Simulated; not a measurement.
# What uniaxial strain ε_xx = −2.78 % does to TiBe12

Start from TiBe₁₂ (space group P6/mmm, No. 191; a = 4.2122 Å, c = 7.2936 Å; a cell from a computed database, its experimental status unchecked). Axes: x lies along a and z along c of the hexagonal cell.

One thing is altered: uniaxial strain ε_xx = −2.78 %, all other strain components held at zero, atoms relaxed at fixed cell.

The values are results of plane-wave PAW DFT at the PBEsol level (unnamed code 420 eV), no spin-orbit coupling, not measurements. Settings: 10×10×5 k-points, 0.05 eV Fermi–Dirac smearing.

| quantity | base | changed | shift |
|---|---|---|---|
| space group | P6/mmm (No. 191) | Cmmm (No. 65) | – |
| energy relative to the base (free energy F) | 0 meV/atom | +5.0 meV/atom | +5.0 meV/atom |
| pressure (mean of the normal stresses, compression positive) | 0.0 GPa | 3.7 GPa | +3.7 GPa |
| band gap | zero | zero | – |
| largest internal atomic displacement | – | 0.043 Å | – |
| stress (xx, yy, zz, yz, xz, xy; compression positive) (rough) | – | (7.0, 3.5, 0.7, 0.0, 0.0, 0.0) GPa | – |

Without a gap, meshes like the base's 10×10×5 leave anisotropic stresses uncertain by several tenths of a GPa, and small strain energies with them. Stability against distortions was not tested. The final runs are not spin-polarised.
